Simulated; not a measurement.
The parent structure is ZrN in the rock salt structure (space group Fm-3m, No. 225).

```xyz
2
Lattice="0.0000 2.2974 2.2974 2.2974 0.0000 2.2974 2.2974 2.2974 0.0000" Properties=species:S:1:pos:R:3 pbc="T T T"
N      0.0000     0.0000     0.0000
Zr     2.2974     2.2974     2.2974
```

Cartesian axes are those of the cell as printed.

Level of theory: plane-wave PAW DFT at the PBE level (unnamed code 420 eV), scalar-relativistic without spin-orbit coupling.

One change was made to it: a (001) slab was cut from it, and its atoms were relaxed with the in-plane cell held at the bulk's. Results:

```json
[
 {"quantity": "excess energy per area of both faces (slab less bulk energy over the cell's area: twice a surface energy) (uncertain by up to 0.2 J/m²)", "base": "–", "after": "2.7 J/m²"},
 {"quantity": "band gap", "base": "zero", "after": "zero"},
 {"quantity": "thickness between the outermost nuclei", "base": "–", "after": "11.59 Å"},
 {"quantity": "layer's space group (with vacuum)", "base": "–", "after": "P4/nmm (No. 129)"}
]
```

**Question.** How many atomic layers does the slab have?
(A) 6 layers
(B) 1 layer
(C) 3 layers
(D) 2 layers
(E) 5 layers

**Answer.** A, 6 layers. For comparison, the excess energy per area of both faces in the other runs: 1 layer gives 3.60 J/m²; 2 layers gives 2.8 J/m²; 5 layers gives 2.8 J/m²; 3 layers gives 2.7 J/m².

The excess energy carries the mismatch between the slab's and the bulk's meshes. Relaxations keep the symmetry of their start, so a distortion to a lower symmetry or another phase is not found.
